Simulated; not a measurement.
AlP (R3m), the program with PBEsol with spin-orbit coupling, rigid bands: Condition of this run: uniaxial stress along [111] of 2 GPa (compression positive) (the target of the relaxation). band gap 1.33 eV, N_c = 1.75e19 cm⁻³ and N_v = 1.84e19 cm⁻³ at 300 K, conductivity masses of 0.332 mₑ (electrons) and 0.511 mₑ (holes). Take k_BT = 0.02585 eV.

Problem. What built-in voltage has an abrupt junction with N_A = 1e17 and N_D = 1e18 cm⁻³, all dopants ionised?

Solution. V_bi = E_g/e − (k_BT/e) ln(N_c N_v/(N_A N_D)) = 1.33 − 0.02585 × 8.08 = 1.12 V. It follows the computed gap one for one.

Problem. What thermal injection velocity √(2k_BT/πm) limits a ballistic channel?

Solution. 9.34e6 cm/s for electrons and 7.53e6 cm/s for holes, a ratio of √(m_h/m_e) = 1.24, for dilute carriers and masses averaged over directions. Under this stress the holes are far lighter along [111] than across it, so a real channel's hole velocity depends strongly on its direction, and along [111] the order of the two carriers can turn round.

Problem. A film of it is 2 nm thick. Estimate the confinement energies in an infinite well.

Solution. ħ²π²/(2m t²) = 0.376 eV·nm²/(m/mₑ × t²) gives 283 meV for electrons and 184 meV for holes, so the gap would widen to about 1.80 eV. Finite barriers and nonparabolic bands lower this, and with several valleys or bands the heaviest mass along the normal sets the lowest level, not this average.

Rigid, parabolic bands with the computed gap; masses take one relaxation time for all states.
